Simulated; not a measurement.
Input and output of a self-consistent single point for ScV2Ga4 (I4/mmm, 7 atoms in the cell) (unnamed code).

Method of the run: LDA (PW92) with spin-orbit coupling, PAW files made with PBE (plane waves; the unnamed code).

```yaml
crystal:
  lattice:
    - [-3.22716, 3.22716, 2.57442]
    - [3.22716, -3.22716, 2.57442]
    - [3.22716, 3.22716, -2.57442]
  atoms:
    - { symbol: Sc, position: [0.00000, 0.00000, 0.00000] }
    - { symbol: V, position: [0.75000, 0.25000, 0.50000] }
    - { symbol: V, position: [0.25000, 0.75000, 0.50000] }
    - { symbol: Ga, position: [0.30087, 0.30087, 0.60174] }
    - { symbol: Ga, position: [0.69913, 0.69913, 0.39826] }
    - { symbol: Ga, position: [0.30087, 0.69913, 0.00000] }
    - { symbol: Ga, position: [0.69913, 0.30087, 0.00000] }
```

Reference input (self-consistent single point, DFT, LDA (PW92), plane waves, PAW files made with PBE): kpoints.mp_grid.grid = 5 5 5; hamiltonian.xc = lda; hamiltonian.pseudopotentials = {kind: paw} (the program's default PAW files); scf.occupations.method = gaussian; scf.occupations.width = 0.05 eV. This run's input differs from it in these lines:

Unnamed-code input:
```diff
@@ -21,3 +21,6 @@
     paw: { folder: ./paw }
-    kind: paw
+    kind: paw_fr
+magnetization:
+  noncollinear: true
+  spin_orbit: true
 scf:
```

Log, with long lists cut:

```
SCF iter   1: F=—  HF=-22643.555698 eV  |F-HF|=—  |Δ(HF+E_count)|=         —  Δρ=6.30e-2  dr2=1.09e1  dr2_m=0.00e0 (ungated)  ethr=3.10e-3  |M|=0.00e0 ∫|m|=0.00e0 μB  |m|>n=0.0e0 m-floor=0.0e0 τ_xc=0.0e0  β_m=0.30  ⟨swp⟩=5.7  Hψ=3969  notcnv=0  defer=2
all-band conjugate gradients solve this SCF's bands
preconditioner: auto → Kerker (q_TF=auto, 2.645 Å⁻¹)
spin=Noncollinear: Kerker preconditioning applied to the charge; magnetization (m_x, m_y, m_z) channels mix plain (no charge-response kernel on spin).
   [... lines left out ...]
SCF iter  11: F=—  HF=-22641.635016 eV  |F-HF|=—  |Δ(HF+E_count)|=   2.24e-8  Δρ=8.76e-6  dr2=1.02e-7  dr2_m=0.00e0 (ungated)  ethr=1.12e-10  |M|=0.00e0 ∫|m|=0.00e0 μB  |m|>n=0.0e0 m-floor=0.0e0 τ_xc=0.0e0  β_m=0.76  ⟨swp⟩=10.0  Hψ=4252  notcnv=0
SCF iter  12: F=-22641.635016 eV  HF=-22641.635016 eV  |F-HF|=1.34e-8  |Δ(HF+E_count)|=   1.99e-8  Δρ=2.56e-6  dr2=1.21e-8  dr2_m=0.00e0 (ungated)  ethr=1.12e-10  |M|=0.00e0 ∫|m|=0.00e0 μB  |m|>n=0.0e0 m-floor=0.0e0 τ_xc=0.0e0  ⟨swp⟩=3.2  Hψ=2668  notcnv=0
SCF 1 converged in 12 iterations: F = -22641.635016 eV  dr2 = 1.21e-8
Magnetization: |M| = 0.0000 μB,  M = (+0.0000, +0.0000, +0.0000) μB
Absolute magnetization: 0.0000 μB (∫|m|)
  site 0: m = (+0.0000, +0.0000, +0.0000) μB, |m| = 0.0000 μB  (R = 1.13 Å)
  site 1: m = (+0.0000, +0.0000, +0.0000) μB, |m| = 0.0000 μB  (R = 1.06 Å)
  site 2: m = (+0.0000, +0.0000, +0.0000) μB, |m| = 0.0000 μB  (R = 1.06 Å)
  site 3: m = (+0.0000, +0.0000, +0.0000) μB, |m| = 0.0000 μB  (R = 1.06 Å)
  site 4: m = (+0.0000, +0.0000, +0.0000) μB, |m| = 0.0000 μB  (R = 1.06 Å)
  site 5: m = (+0.0000, +0.0000, +0.0000) μB, |m| = 0.0000 μB  (R = 1.06 Å)
  site 6: m = (+0.0000, +0.0000, +0.0000) μB, |m| = 0.0000 μB  (R = 1.06 Å)
Free energy (F): -22641.635016 eV
Internal energy: -22641.627113 eV  (E = F + TS)
E sigma→0 (E₀):  -22641.631064 eV
   [... lines left out ...]
Fermi energy:    13.082814 eV
   [... lines left out ...]
  atom   7  Ga    -0.06171839     0.06171839     0.00000000
--- Stress (GPa, compression-positive) ---
       -6.869296      -0.000000       0.000000
       -0.000000      -6.869296      -0.000000
        0.000000      -0.000000      -5.970842
  P = ⅓ Tr σ = -6.5698 GPa (-65.698 kbar)
  The stress holds the Pulay correction. Without it, at fixed plane waves, as pw.x and ABINIT print it: P = -6.6258 GPa
```

The run converged in 12 iterations. No starting moments were set, so the exchange-correlation magnetic field was held at zero: the zero moments in the log are imposed and don't test for magnetism. Against the reference run the pressure hardly changes (-6.55 to -6.57 GPa) and the largest force hardly changes (0.088 to 0.087 eV/Å).

The starting cell comes from a database of computed structures (which also holds hypothetical and non-ambient phases and stackings), without a prior relaxation at this level. With a pressure of about -7 GPa the cell is away from its equilibrium volume at this level. The unnamed code's pressure includes its estimate of the finite-basis (Pulay) stress.

Cost on one core of a shared machine: roughly 30 s.
